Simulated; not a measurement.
System: CdIn₂O₄ (Fd-3m, No. 227, 14 atoms in the cell; start mp-19803). Method: r²SCAN-D4 (plane waves, PAW).

Numerical settings: plane-wave cutoff 500 eV, 8×8×8 k mesh, gaussian smearing 0.02 eV, scalar-relativistic PAW data made under PBE.

Cell (relaxed at this level):

Space group Fd-3m, origin choice 1 (No. 227); a = b = c = 9.179 Å, α = β = γ = 90.00°

| atom | site | symmetry | x | y | z |
|---|---|---|---|---|---|
| Cd | 8b | -43m | 0.5000 | 0.5000 | 0.5000 |
| In | 16c | .-3m | 0.1250 | 0.1250 | 0.1250 |
| O | 32e | .3m | 0.3620 | 0.3620 | 0.3620 |
(The calculation used a cell of 14 atoms; values per cell refer to that cell.)

Q: Give the computed band gap.

A: 
* **band gap**: 1.60 eV (on the SCF k mesh)

Note: the relaxation could not lower the start's symmetry, so the cell can be a saddle point above a distorted one.

Spin–orbit coupling is not included.

The computed numbers hold no vibrational or temperature effects.

Cost on a shared machine: roughly 90 core-seconds.

A start named mp-… is a Materials Project structure, which need not be a measured phase.
